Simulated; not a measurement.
Consider Mg$_{2}$Ge in the anti-fluorite structure (space group Fm-3m, No. 225; a = 6.4212 Å).

All numbers come from PBE, scalar-relativistic without spin-orbit coupling.

For the base:

| Item | Result |
|---|---|
| Pressure | 0.00 GPa |
| Smallest direct gap | 0.95 eV |

Perturbation: the cell is scaled by 0.9800 in all directions; the atoms relax in the strained cell.

Q: How does this affect the pressure?

A: The pressure goes from zero to 3.41 GPa.

Q: Predict the new energy relative to the base.

A: The energy goes up by 13 meV/atom.

Q: How does this affect the smallest direct gap?

A: The smallest direct gap grows by 0.34 eV to 1.29 eV.

Q: What is the mean deformation potential ΔEg/Δln V of the fundamental gap, which is indirect (Γ to X)?

A: It amounts to +0.9 eV: the indirect gap shrinks on compression, from 0.17 to 0.11 eV, while the direct gap at Γ grows.

No phonon test of stability was made. The zero or small gap of Mg2Ge can change with the level of theory.
